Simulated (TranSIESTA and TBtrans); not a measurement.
Run with TranSIESTA and TBtrans (open boundaries, self-consistent; PseudoDojo norm-conserving potentials, scalar-relativistic): PAO.BasisSize DZP, PAO.EnergyShift 0.15 eV, XC.Authors PW92, Mesh.Cutoff 150 Ry, ElectronicTemperature 300 K, TS.Voltage 0.0 eV, TBT.Elecs.Eta 0.001 eV, no spin polarisation.

Device: anthracene-2,6-diyl held by direct bond between two Au chains. Leads: straight Au chain, spacing 2.55 Å. Geometry: 24 atoms about the centre moved by SIESTA (PBE, SZP) to a largest force of 0.07 eV/Å, all others as built. Transport runs along z; the first 6 and the last 6 of the 40 atoms are the lead cells, repeated to infinity.

```xyz
40
Lattice="13.724 0.000 0.000 0.000 13.724 0.000 0.000 0.000 54.727" Properties=species:S:1:pos:R:3 pbc="F F T"
Au     6.862     6.862     0.000
Au     6.862     6.862     2.550
Au     6.862     6.862     5.100
Au     6.862     6.862     7.650
Au     6.862     6.862    10.200
Au     6.862     6.862    12.750
Au     6.862     6.862    15.300
Au     6.862     6.862    17.850
Au     6.811     6.456    20.362
C      6.905     7.238    22.212
C      7.066     8.633    22.687
C      7.103     8.957    24.069
C      6.985     7.931    25.106
C      7.018     8.234    26.515
C      6.899     7.195    27.510
C      6.933     7.487    28.947
C      6.819     6.486    29.965
C      6.658     5.091    29.491
C      6.621     4.767    28.108
C      6.739     5.793    27.071
C      6.706     5.490    25.662
C      6.825     6.529    24.668
C      6.791     6.237    23.231
H      7.169     9.509    21.932
H      7.229    10.058    24.411
H      7.144     9.332    26.864
H      7.060     8.598    29.248
H      6.556     4.215    30.246
H      6.495     3.666    27.766
H      6.580     4.393    25.314
H      6.664     5.126    22.930
Au     6.914     7.268    31.815
Au     6.862     6.862    34.327
Au     6.862     6.862    36.877
Au     6.862     6.862    39.427
Au     6.862     6.862    41.977
Au     6.862     6.862    44.527
Au     6.862     6.862    47.077
Au     6.862     6.862    49.627
Au     6.862     6.862    52.177
```

Problem. Predict: conductance at 300 K (G0 = 2e²/h); thermopower (μV/K); mean T from −0.5 to 0.5 eV.

Solution. conductance at 300 K (G0 = 2e²/h): 0.37; thermopower (μV/K): 110; mean T from −0.5 to 0.5 eV: 0.11. The leads' channel count changes near 0.01 eV, within the thermal window, so values at the Fermi level hang on where that band edge falls. The leads are straight chains one atom wide, held at their spacing: model electrodes, not surfaces. Semilocal functionals put molecular levels too close to the Fermi level and tend to overestimate such conductances.
